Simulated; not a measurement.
Start from MoS2 in the 2H-MoS2 type structure (space group P6_3/mmc, No. 194; a = 3.109 Å, c = 11.709 Å as relaxed with PBEsol-D3(BJ), which binds the layers too tightly and makes c too short; layered, stacked along the Cartesian z axis).

One thing is altered: a hydrostatic pressure of 7 GPa.

Levels (PAW, earlier PAW set): PBEsol-D3(BJ) (420 eV, no SOC); r2SCAN (500 eV, no spin-orbit coupling); HSE06 (420 eV, without spin-orbit coupling); PBEsol+SOC (420 eV, with spin-orbit coupling).

One geometry, relaxed with PBEsol-D3(BJ), under each level:

The valence-band top lists the three highest levels at Γ (Kramers pairs under SOC), from the VBM.

```tsv
level	band gap	lowest conduction level above the VBM at special points	valence-band top at Γ	hole mass
PBEsol-D3(BJ)	0.18 eV	K 0.70 eV; H 1.05 eV; M 1.58 eV; L 1.62 eV	0.00, -0.72, -2.01 eV	1.6 mₑ along c, 0.35 mₑ across (at Γ)
r2SCAN	[?]	[?]	–	–
HSE06	0.69 eV	K 1.37 eV; H 1.52 eV; M 2.20 eV; Γ 2.52 eV	–	–
PBEsol+SOC	0.18 eV	K 0.68 eV; H 1.04 eV; M 1.57 eV; L 1.61 eV	0.00, -0.72, -2.01 eV	1.6 mₑ along c, 0.35 mₑ across (at Γ)
```

Question: Give the withheld r2SCAN results.

Answer: 
- r2SCAN, band gap: 0.33 eV
- r2SCAN, lowest conduction level above the VBM at special points: K 0.91 eV; H 1.14 eV; M 1.69 eV; L 1.73 eV

Single points use the geometry relaxed with PBEsol-D3(BJ). Their cutoffs differ, which shifts pressures a little. HSE06 was sampled on its mesh, a few special points and the semilocal edge points, so its gap is an upper bound. The spin-orbit shifts are approximate. Load acts through the strain it causes; cell and atoms are relaxed under it. Masses are band curvatures over ±0.01 Å⁻¹ around the edge. Stability against distortions was not tested. Competing high-pressure phases were not computed. The zero or small gap of MoS2 under pressure 7 GPa can change with the level of theory.
